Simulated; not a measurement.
## (In,Cd)(P,S) alloys, zinc blende start, 32-atom cells

Cells and atoms relaxed. Order is of the mixed sites (0 random, negative unlike neighbours favoured); cells of high symmetry are ordered arrangements. Sheared cells and those that changed their type are left out. Enthalpies are against end members in the zinc blende type. The zinc blende type need not be the stable form of CdS, so that mixing against the stable forms can cost more.

Method: PBE (plane waves to 420 eV, PAW). No spin–orbit coupling; PBE gaps are too small against experiment.

```
site fractions                            space group  order in the first shell  volume (Å³/atom)  mixing enthalpy (meV a site of the first mixed sublattice)  PBE gap (eV)
----------------------------------------  -----------  ------------------------  ----------------  ----------------------------------------------------------  ------------
(1) In 0.250, Cd 0.750, P 0.250, S 0.750           P1                     -0.06             26.46                                                         130          0.04
(2) In 0.500, Cd 0.500, P 0.500, S 0.500           P1                     -0.08             26.64                                                         160          0.02
(3) In 0.500, Cd 0.500, P 0.500, S 0.500           P1                      0.00             26.58                                                         141          0.11
(4) In 0.500, Cd 0.500, P 0.500, S 0.500       P222_1                     -0.33             26.38                                                          99          0.43
(5) In 0.500, Cd 0.500, P 0.500, S 0.500           P1                     -0.12             26.50                                                         131          0.12
(6) In 0.625, Cd 0.375, P 0.625, S 0.375           P1                     -0.07             26.55                                                         123          0.15
(7) In 0.875, Cd 0.125, P 0.875, S 0.125           P1                     -0.05             26.53                                                          69           [?]
```

Task: Some entries are withheld; supply them.

Result: 
- (7) In 0.875, Cd 0.125, P 0.875, S 0.125, PBE gap (eV): 0.21
